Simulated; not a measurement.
Reference: Zr (P6_3/mmc), PBEsol, rigid bands (plane waves, PAW, scalar-relativistic); axes and stresses refer to this cell.

```
Zr
1.0
    3.18826     0.00000     0.00000
   -1.59413     2.76111     0.00000
    0.00000     0.00000     5.10756
Zr
2
Direct
  0.33333   0.66667   0.25000
  0.66667   0.33333   0.75000
```

The root-mean-square Fermi velocity comes out as 3.9 ×10⁵ m/s. The drude plasma energy comes out as 4.2 eV and the density of states at the Fermi level per atom is 1.00 states/eV.

**Question.** Change: hydrostatic pressure 10 GPa. What happens to root-mean-square Fermi velocity, Drude plasma energy, density of states at the Fermi level per atom?

**Answer.** root-mean-square Fermi velocity goes to 4.3 ×10⁵ m/s, a move of 10 % that is no larger than the two runs' mesh errors together; Drude plasma energy goes to 4.8 eV, a move of 15 % that is no larger than the two runs' mesh errors together; density of states at the Fermi level per atom moves little, to 1.01 states/eV.

Metals at this level; values at 300 K, both spins, means over directions. As a rough test of the mesh, the Fermi surface's area from every second k point differs by up to 13 %. Spin-orbit coupling is left out unless a row names it. Stresses and pressures are the targets of the relaxation.  The structure type is held under load, also where the real crystal would transform.
